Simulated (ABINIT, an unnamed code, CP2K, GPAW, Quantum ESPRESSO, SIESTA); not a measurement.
NaAsF6 (Fm-3m, 8 atoms in the cell) computed with different codes at matched settings

Self-consistent single point, at a second geometry (lattice scaled by 0.98). First geometry:

```
CELL_PARAMETERS angstrom
      0.00000     3.96592     3.96592
      3.96592     0.00000     3.96592
      3.96592     3.96592     0.00000
ATOMIC_POSITIONS crystal
  Na 0.50000 0.50000 0.50000
  As 0.00000 0.00000 0.00000
  F  0.78163 0.78163 0.21837
  F  0.21837 0.21837 0.78163
  F  0.21837 0.78163 0.78163
  F  0.78163 0.21837 0.21837
  F  0.78163 0.21837 0.78163
  F  0.21837 0.78163 0.21837
```

Shared settings, as the unnamed code writes them: kpoints.mp_grid.grid = 4 4 4; scf.occupations.method = fixed. Potentials and cutoffs stand in the table.

| code | model | ΔF from the first geometry (meV/atom) | pressure (GPa) | largest force (eV/Å) | gap on the mesh (eV) | cutoff |
|---|---|---|---|---|---|---|
| CP2K | PBEsol, GPW, DZVP-MOLOPT-PBE-GTH basis, GTH-PBE potentials (POTENTIAL_UZH) | 57.9 | 13.69 | 2.207 | 6.074 | grid 1000 Ry |
| Quantum ESPRESSO | PBEsol, GBRV 1.5 ultrasoft (PBESOL) pseudopotentials | 56.0 | 13.29 | 2.291 | 6.297 | 40 Ry |
| ABINIT | PBEsol, norm-conserving pseudopotentials (PseudoDojo nc-sr-04 PBEsol standard) | 32.9 | 9.09 | 1.350 | 6.334 | 88 Ry |
| GPAW | PBEsol, GPAW PAW datasets PBEsol (made by gpaw-setup) | 47.4 | – | 1.922 | 6.356 | 900 eV |
| unnamed code | PBEsol, default PAW files made with PBE | 34.4 | 8.81 | 1.425 | 6.389 | default |
| SIESTA | GGA PBEsol, numerical atomic orbitals TZP, PseudoDojo PBEsol standard norm-conserving potentials (rewritten from UPF to PSML) | 59.4 | 13.95 | 2.648 | 5.907 | grid 300 Ry |

For the unnamed code (by 0.6 GPa) the energy change implies a higher mean pressure, against the two pressures, than for the other programs: a sign of finite-basis (Pulay) stress.

A dash marks a value that a program does not give, or that is left out as unsure.

Gaps are read on the mesh.

The spread over the programs that give each value: ΔF from the first geometry within 26.5 meV/atom; pressure within 5.14 GPa; largest force within 1.298 eV/Å; gap on the mesh within 0.482 eV.

CP2K and SIESTA use small atom-centred bases, whose incompleteness enters pressures, forces and empty levels differently from a plane-wave cutoff. The unnamed code's pressure is given at a fixed set of plane waves, as the other plane-wave codes print theirs; with its correction for the finite basis it is 9.46 GPa (the shift of 0.66 GPa shows how far the cutoff is from converged). The pressure of GPAW is left out: its cutoff lies under the one at which its stress was checked. In the pressure, CP2K (by 4.60), Quantum ESPRESSO (by 4.20) and SIESTA (by 4.86) lie more than 1 GPa from the median of the plane-wave programs. The potentials differ in their valence too: the Quantum ESPRESSO run has 56 electrons, with the As 3d shell frozen in the core, and the SIESTA run 66, with As 3d in the valence. With short As–F bonds, this can shift forces, pressures and energy changes, so the spread isn't one of the programs alone. In the gap, CP2K (by 0.272) and SIESTA (by 0.438) lie more than 0.12 eV from the median of the plane-wave programs.

The starting cell comes from a database of computed structures (which also holds hypothetical and non-ambient phases and stackings), without a prior relaxation at this level. Its lattice was rescaled by a random factor within 2.5 % of one. For this run, on top of that: lattice scaled by 0.98.

Left out of this page: FLEUR (with a known weakness of the program).

Keys are those of the unnamed code.
